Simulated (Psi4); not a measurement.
Psi4 1.11, R2SCAN/def2-svp: CC1=N[Si@@](C)(N)O1, 15 atoms. The geometry is a generated start, not checked to be a minimum at this level.

```json
{
 "task": "gradient",
 "method": "r2scan",
 "basis": "def2-svp",
 "memory": "7 GB",
 "scf_type": "df (default)",
 "guess": "auto, which took SAD (default)",
 "diis_max_vecs": "10 (default)",
 "scf_initial_accelerator": "adiis (default)",
 "e_convergence": "1e-08 (default)",
 "d_convergence": "1e-08 (default)",
 "basis functions (reference run)": "142",
 "grid points (reference run)": "2697308"
}
```

```xyz
15

C      2.6240    -0.3843    -0.1981
C      1.1852    -0.1199    -0.0903
N      0.4162     0.2541     0.8852
Si    -0.9077     0.2217    -0.1832
C     -2.1322    -0.9934     0.3188
N     -1.2961     1.8406    -0.2956
O      0.3457    -0.1619    -1.1481
H      3.1228     0.4849    -0.6335
H      3.0400    -0.5791     0.7936
H      2.7930    -1.2579    -0.8326
H     -2.6541    -0.7003     1.2358
H     -1.6869    -1.9753     0.5105
H     -2.9007    -1.1417    -0.4470
H     -0.4537     2.3429    -0.5617
H     -1.4955     2.1695     0.6463
```

Differences are taken against the run with dft_radial_points = 200, dft_spherical_points = 974, dft_pruning_scheme = none (default); no run here is proven converged. Each setting ran once; only counts and results are compared.

Settings tried, all else as in the reference:
- dft_radial_points = 99, dft_spherical_points = 590, dft_pruning_scheme = robust
- dft_radial_points = 75 (default), dft_spherical_points = 434
- dft_radial_points = 75 (default), dft_spherical_points = 302 (default)
- dft_radial_points = 75 (default), dft_spherical_points = 302 (default), dft_pruning_scheme = treutler
- dft_radial_points = 25, dft_spherical_points = 50
- dft_radial_points = 50, dft_spherical_points = 194
- dft_radial_points = 99, dft_spherical_points = 590
- dft_radial_points = 35, dft_spherical_points = 110
- dft_radial_points = 75 (default), dft_spherical_points = 302 (default), dft_pruning_scheme = robust
- dft_radial_points = 150, dft_spherical_points = 770
- dft_radial_points = 99, dft_spherical_points = 590, dft_pruning_scheme = treutler

### Question
Which of these stay within 10 meV/atom in energy, 100 meV/Å in forces (largest component) of the reference run?

### Answer
Within it: dft_radial_points = 150, dft_spherical_points = 770; dft_radial_points = 99, dft_spherical_points = 590; dft_radial_points = 99, dft_spherical_points = 590, dft_pruning_scheme = robust; dft_radial_points = 75 (default), dft_spherical_points = 302 (default), dft_pruning_scheme = treutler; dft_radial_points = 75 (default), dft_spherical_points = 434; dft_radial_points = 75 (default), dft_spherical_points = 302 (default); dft_radial_points = 75 (default), dft_spherical_points = 302 (default), dft_pruning_scheme = robust; dft_radial_points = 99, dft_spherical_points = 590, dft_pruning_scheme = treutler. At the edge (between 0.75 and 1.33 times the tolerance): dft_radial_points = 50, dft_spherical_points = 194. Outside: dft_radial_points = 35, dft_spherical_points = 110; dft_radial_points = 25, dft_spherical_points = 50.

```
setting                                                                                                grid points  energy against the reference  difference in forces (largest component)
-----------------------------------------------------------------------------------------------------  -----------  ----------------------------  ----------------------------------------
the reference                                                                                              2697308                             —                                         —
dft_radial_points = 150, dft_spherical_points = 770                                                        1610358              +0.0019 meV/atom                                 2.0 meV/Å
dft_radial_points = 99, dft_spherical_points = 590                                                          817837               +0.030 meV/atom                                 6.3 meV/Å
dft_radial_points = 99, dft_spherical_points = 590, dft_pruning_scheme = robust                             569513               +0.030 meV/atom                                 6.3 meV/Å
dft_radial_points = 75 (default), dft_spherical_points = 302 (default), dft_pruning_scheme = treutler       174297                +0.13 meV/atom                                  19 meV/Å
dft_radial_points = 75 (default), dft_spherical_points = 434                                                457872               −0.079 meV/atom                                  24 meV/Å
dft_radial_points = 75 (default), dft_spherical_points = 302 (default)                                      318835               −0.079 meV/atom                                  26 meV/Å
dft_radial_points = 75 (default), dft_spherical_points = 302 (default), dft_pruning_scheme = robust         217857               −0.078 meV/atom                                  29 meV/Å
dft_radial_points = 99, dft_spherical_points = 590, dft_pruning_scheme = treutler                           422273                +0.22 meV/atom                                  46 meV/Å
dft_radial_points = 50, dft_spherical_points = 194                                                          138854                 +2.9 meV/atom                                 100 meV/Å
dft_radial_points = 35, dft_spherical_points = 110                                                           55396                 +4.6 meV/atom                                 230 meV/Å
dft_radial_points = 25, dft_spherical_points = 50                                                            18030                  +20 meV/atom                                 500 meV/Å
```

Total energies are compared; such shifts often cancel in part in energy differences. The gradients leave out the derivatives of the grid weights. The tolerance is a choice made for this comparison.
